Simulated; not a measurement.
## Brucite Ca(OH)2 (model structure)

Computed with PBE-D4 (plane waves, PAW).

Cell: relaxed at this level.

| Quantity | Result |
|---|---|
| interlayer binding energy | 22.6 meV/Å² |
| layer repeat distance | 4.832 Å |

The result took roughly 2.8 core-minutes.

A model structure was made by putting elements into a prototype or built by hand; here it ended with the formula and space group of a phase in our tables.
